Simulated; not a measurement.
Data:

```
CELL_PARAMETERS angstrom
      0.00523     2.55072     2.57137
      2.55403     0.04270     2.53390
      2.61457     2.57379    -0.01784
ATOMIC_POSITIONS crystal
  Hf 0.00000 0.00000 0.00000
  O  0.25047 0.24602 0.25247
  O  0.74953 0.75398 0.74753
```

No spin polarisation.

All numbers come from Kohn–Sham DFT with the PBE functional, run with PAW and 420 eV plane waves, scalar-relativistic without spin-orbit coupling, earlier PAW set. Settings: 11×11×11 k-points, 0.05 eV Fermi–Dirac smearing.

Task: Estimate the gap character.

Result: Direct at V.

Task: What band gap does the calculation give?

Result: 3.62 eV.

With Hf present, leaving out spin-orbit coupling can change the band edges. The cells carry an imposed strain or load. No phonon test of stability was made. The cell was made from HfO2 in the fluorite structure (space group Fm-3m, No. 225) by this change: strain tensor (xx, yy, zz, yz, xz, xy) = (+1.28, −0.32, +0.49, +0.39, −1.09, +1.29) %. This is not the structure that HfO2 has at room temperature and ambient pressure.
